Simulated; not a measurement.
The starting structures come from a database of crystals and need not be the phases stable at ambient conditions.

 Where the default PAW files enter, the runs use the earlier of the program's two default sets.

Here is the system:

```xyz
12
Lattice="4.8326 0.0000 0.0000 0.0000 7.6513 0.0000 0.0000 0.0000 4.8326" Properties=species:S:1:pos:R:3 pbc="T T T"
Te     0.1340     3.8256     4.6986
Te     2.5503     1.9128     2.5503
Te     4.6986     0.0000     0.1340
Te     2.2823     5.7385     2.2823
O      0.6730     5.2402     3.5751
O      3.6738     3.3274     3.0893
O      4.1596     1.4146     1.2575
O      1.1588     7.1530     1.7433
O      1.7433     4.3239     1.1588
O      3.5751     6.2367     0.6730
O      3.0893     0.4983     3.6738
O      1.2575     2.4111     4.1596
```

Space group of this cell: P4_12_12. The cell is taken as given.

Computed with r2SCAN (plane waves, PAW).

No spin-orbit coupling. Scaled by the factor s: all lengths (ions clamped). The k-mesh is 6×4×6 in all rows, and the gaps are those between the band edges found on it.

```tsv
s	mean pressure (GPa)	band gap (eV)
0.98	10.7	3.76
1.00	0.3	3.52
1.02	-7.5	?
```

Problem. Take the slope of the band gap against ln s from the two given rows, extrapolate to s = 1.02, and say what the run there gives.

Solution. Slope = (3.76 − 3.52) / ln 0.98 = -11.9 eV. The line gives 3.52 + (-11.9) × ln 1.02 = 3.28 eV. The run gives 3.26 eV, slightly under the line, by about a tenth of the predicted step.
